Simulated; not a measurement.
**ZrSi2: Si → Ga**

The parent structure is ZrSi2 (space group Cmcm, No. 63; a = 3.704 Å, b = 14.792 Å, c = 3.679 Å).

Now apply this change: full substitution Si → Ga, then cell and atoms are relaxed.

The values are results of Kohn–Sham DFT with the PBE functional, run with PAW and 420 eV plane waves, scalar-relativistic without spin-orbit coupling, not measurements. k-mesh 12×12×12 (Γ-centred); smearing 0.05 eV (Fermi–Dirac), for the changed cell.

```tsv
quantity	base	changed	shift
volume per atom	16.80 Å³	18.63 Å³	+1.83 Å³
density	4.86 g/cm³	6.85 g/cm³	+1.996 g/cm³
space group	Cmcm (No. 63)	Cmcm (No. 63)	–
shortest interatomic distance	2.420 Å	2.695 Å	+0.275 Å
band gap	zero	zero	–
```

Final structure:

```xyz
6
Lattice="2.0297 -7.1928 0.0000 2.0297 7.1928 0.0000 0.0000 0.0000 3.8289" Properties=species:S:1:pos:R:3 pbc="T T T"
Ga     2.0297    -6.2442     2.8717
Ga     2.0297     6.2442     0.9572
Ga     2.0297     3.6409     2.8717
Ga     2.0297    -3.6409     0.9572
Zr     2.0297    -1.3096     2.8717
Zr     2.0297     1.3096     0.9572
```

Stability against distortions was not tested. As relaxed here, ZrGa2 is a hypothetical phase, not in the database extracts checked. All final runs are without spin polarisation. ZrGa2 has a high density of states at the Fermi level and may be magnetic at this level.
